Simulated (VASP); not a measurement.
## AlAs: energy against volume

AlAs (zinc blende, F-43m, 22.921 Å³/atom and stress up to 0.02 GPa in the relaxed cell, cube axes along x, y and z) under an equal strain ε along all three axes. PBEsol in VASP (plane waves, PAW), 480 eV, 10×10×10 Γ-centred mesh, Gaussian smearing 0.05 eV; ions are relaxed, or left where forces stay under 0.02 eV/Å, within the symmetry of each cell.

Here V stands for volume and E for E less E0.

| volume (Å³/atom) | E less E0 (meV/atom) | pressure (GPa) |
|---|---|---|
| 21.5734 | 20.12 | 5.00 |
| 21.9053 | 11.18 | 3.63 |
| 22.2406 | 4.93 | 2.34 |
| 22.5792 | 1.24 | 1.14 |
| 22.9213 | 0.00 | 0.02 |
| 23.2669 | 1.09 | -1.03 |
| 23.6159 | 4.39 | -2.01 |
| 23.9684 | 9.81 | -2.92 |
| 24.3243 | 17.22 | -3.76 |
| 25.0468 | ? | ? |

Taking the third-order Birch-Murnaghan form, a cubic in V^(-2/3) for E over the 9 complete rows: With u = V^(-2/3) - 0.1240, the rows have u = 0.0050390, 0.0037322, 0.0024452, 0.0011779, -0.0000707, -0.0013010, -0.0025129, -0.0037069, -0.0048832. Least squares gives E = 0.009 + 154.2·u + 757408·u² + 810172·u³. Residuals (row less fit): -0.001, 0.003, 0.004, -0.003, -0.002, 0.001, -0.001, 0.006, -0.003; standard error 0.004 (degrees of freedom: 5). Its minimum lies at u = -0.0001018, so V0 = (0.1238982)^(-3/2) = 22.93. There d²E/du² = 1514000 and d³E/du³ = 4861000, so B0 = (4/9) × 22.93^(-7/3) × 1514000 × 0.160218 = 72.2 GPa (the last factor turns the table's units into GPa), and B0' = 4 + (2/3) × 0.1238982 × (4861000)/1514000 = 4.3. B0' rests on the cubic coefficient alone for its departure from 4.

Task: What does the fit predict for E at V = 25.0468, and how far is the calculated value from it?

Result: u = -0.0071850, so E = 0.009 + 154.2 × (-0.0071850) + 757408 × (-0.0071850)² + 810172 × (-0.0071850)³ = 37.701 meV/atom. The calculation gives 37.66 meV/atom, 0.041 meV/atom below the prediction (0.1 % of the range of E in the table). The row lies outside the fitted rows, so this is an extrapolation. The scatter of the fitted rows lies at the last printed digit.

Other structures, which can take over under pressure, weren't tried. The same form fitted to the pressure column gives B0' = 4.3; series where the two differ by over 0.4 aren't shown. Rows are the converged runs of the series near zero and its far end, less any whose ions stayed unrelaxed beside relaxed ones; series whose fitted rows scatter by over a few per cent of the range, as at a crossing or softening among them, aren't shown in this form.
